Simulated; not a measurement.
**OH on the 1x1 (101) surface of tetragonal ZrO2 (a metastable polymorph) (cut with top plane O), one in a 2x1 cell, started at the site 'over Zr at depth 1.0 Å'**

Host crystal: tetragonal ZrO2, with a band gap (PBE, scalar-relativistic without spin-orbit coupling).

These are PBE (plane waves to 420 eV, PAW) values and carry that method's errors.

Slab: 38 atoms, 7.6 Å thick at the start under the adsorbate (thin: gaps and levels are the slab's own); k 3x3x1, smearing 0.01 eV, dipole-corrected; 16 atoms held, the rest relaxed; no symmetry held; spin-polarised, ending with about 1.0 μB a cell; orders that need a larger cell were not tried, no spin-orbit, no U, no dispersion correction. At the end it is bonded to Zr. In PBE this state lies 0.03 eV over the lowest of the starts that converged ('over O at depth 1.5 Å').

| Property | Result |
|---|---|
| energy of the end state, in which the adsorbate broke or entered a bond of the host, against H2O(g) − ½ H2(g) | 33.6 kcal/mol |
| change of the step from the bottom to the top vacuum level, against the clean slab | -0.066 eV |
| energy released by relaxation | 1.02 eV |
| height of the binding atom over the mean of the top host atoms | 1.20 Å |
| magnetic moment of the cell | 1.00 μB |
| largest move of a host atom | 0.59 Å |
| note | in the relaxation the adsorbate left its starting site by 0.5 Å |
| cost | roughly 26 core-minutes |

A negative adsorption energy means that the adsorbate is more stable on the surface than in its reference.
